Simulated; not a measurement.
Model: Si(100) 2x1 dimer surface, one row of 4 dimers, 5 layers, bottom layer H-capped and fixed, every top atom capped by H; cell 7.7 x 15.3 Å; two neighbouring H replaced by OH; about 5 Å thick over the host's atoms, 24 atoms held; the lower dihydride is canted and the layers over it are shifted sideways by a few tenths of an Å, alike in all states. These are PBE-D3(BJ) (plane waves to 420 eV, PAW) values and carry that method's errors. Sampling: 2x1x1 k points. The slab states were run without spin polarisation. Slab thickness, cell and mesh are as stated and are not converged limits. No zero-point or entropy terms are included. Each state was relaxed from one prepared geometry.

One H2O a cell is brought to the surface left by an earlier step (SiH2Cl2 exchanges a ligand with a surface O-H group and HCl forms), after HCl has left. Relaxed result near the molecule:

| atom | x (Å) | y (Å) | z (Å) |
|---|---|---|---|
| H(31) | 4.605 | 4.420 | 8.997 |
| Si(34) | 4.094 | 8.334 | 7.573 |
| O(62) | 4.682 | 8.411 | 9.143 |
| H(65) | 8.148 | 7.826 | 9.520 |
| Si(a0) | 4.729 | 7.430 | 10.453 |
| Cl(a2) | 6.542 | 6.360 | 10.322 |
| H(a3) | 3.642 | 6.424 | 10.424 |
| H(a4) | 4.808 | 8.281 | 11.660 |
| O(b0) | 4.679 | 5.684 | 12.951 |
| H(b1) | 5.416 | 5.180 | 12.568 |
| H(b2) | 5.083 | 6.166 | 13.690 |

Q: What is the adsorption energy against the free H2O and the slab before, and how much of it is dispersion?

A: -0.16 eV (negative: bound); the D3 term gives -0.08 eV of it. Its closest contacts to the rest of the cell: H(b1)...Cl(a2) 2.78 Å, O(b0)...H(a3) 2.83 Å, O(b0)...H(a4) 2.90 Å.
